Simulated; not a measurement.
## A computed series for PbO2: response to strain

Consider PbO2 in the rutile structure (space group P4_2/mnm, No. 136; a = 4.998 Å, c = 3.411 Å). Axes: x, y, z lie along a, b, c of the conventional cell.

Strains are applied to the cell and any free atomic positions relax.

Method: PBEsol/PAW, no spin-orbit coupling.

Notes on the quantities. energy relative to the base: free energy F; pressure: mean of the normal stresses, compression positive.

| variant | energy relative to the base | shortest interatomic distance | pressure |
|---|---|---|---|
| base | 0 meV/atom | 2.174 Å | 0.0 GPa |
| uniaxial strain ε_zz = −3.00 % | +11 meV/atom | 2.148 Å | 5.5 GPa |
| uniaxial strain ε_zz = −2.40 % | ___ | ___ | ___ |
| uniaxial strain ε_zz = −1.80 % | +4.0 meV/atom | 2.161 Å | 3.1 GPa |
| uniaxial strain ε_zz = −1.20 % | +1.7 meV/atom | 2.168 Å | 2.1 GPa |
| uniaxial strain ε_zz = −0.60 % | +0.5 meV/atom | 2.173 Å | 1.0 GPa |

Task: Complete the table.

Result: 
- uniaxial strain ε_zz = −2.40 %, energy relative to the base: +7.1 meV/atom
- uniaxial strain ε_zz = −2.40 %, shortest interatomic distance: 2.154 Å
- uniaxial strain ε_zz = −2.40 %, pressure: 4.3 GPa

A case with no gap was solved on a k-mesh chosen for an insulator, which is coarse for it. No phonon test of stability was made. The final runs are not spin-polarised.
